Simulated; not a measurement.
Where the default PAW files enter, the runs use the earlier of the program's two default sets.

By PBEsol, the system below comes out a metal.

The ballistic (Sharvin) conductance counts the channels at the Fermi level: G/A = (e²/h) × channels of both spins per area.

Consider the following.

```
Co
1.0
    2.47056     0.00000     0.00000
    0.00000     8.08823     0.00000
    1.23528     0.00000     2.13957
Co
4
Cartesian
  0.00000   0.00000   0.00000
  0.00000   4.04411   0.00000
  1.23528   6.06617   0.71319
  2.47056   2.02206   1.42638
```

Space group of this cell: P6_3/mmc. The cell is taken as given; by PBEsol its mean pressure is -6.2 GPa.

Signs of the converged moments (0: under 0.4 μB), in the order of the atoms: + + + +.

The current flows along the normal of the first two printed cell vectors, the (100) plane of the conventional cell. No spin-orbit coupling; the value is a mean over 0.1 eV about the Fermi level. The run is spin-polarised; the ferromagnetic order is imposed and was not compared with others.

Task: Give the ballistic conductance per area that PBEsol yields.

Result: 1.1 × 10¹⁵ S/m² for both spins, 0.47 from spin up and 0.63 from spin down (polarisation -15 %).
